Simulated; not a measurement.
A local hop of interstitial H in epsilon TaN, neutral cell

System: interstitial H in epsilon TaN (neutral cell). All values below come from PBE, PAW (plane waves to 420 eV).

Cell of 72 host sites held at the relaxed PBE lattice; a 2×2×2 k-point mesh shifted by half a step along c; Fermi-Dirac width 0.10 eV, spin-restricted; finite-size errors left in. Static, classical nuclei. Spin-orbit coupling is left out. Sites that were not tried may lie lower.

Barriers: single points on a 3×3×3 k-point mesh shifted by half a step along c at the bands' geometries (they differ from the bands' own by up to 0.09 eV, and are uncertain by about as much).

```tsv
Route	Start site over the lowest site run (eV)	Hop (Å)	Forward barrier (eV)	Backward barrier (eV)	Neighbours at the start	Neighbours at the saddle	Saddle order	Forward, on the band's own sampling (eV)
H moves alone to another site	0.00	2.06	0.85	0.85	4 N at 2.31, 2 N at 2.47; 2 Ta at 1.92, 2 Ta at 2.12 Å	2 N at 2.00; 2 Ta at 1.73 Å	not checked, on a symmetry element	0.76
```

This hop only takes H around a closed ring of equivalent sites about a column of Ta atoms. Long-range diffusion also needs hops between rings, which were not run, so the barrier here is not that of diffusion.

The path comes from a CI-NEB run.  A band can be held on a symmetry element, so unchecked saddle points there may be too high.

The whole set of runs took very roughly 3.0 core-hours.
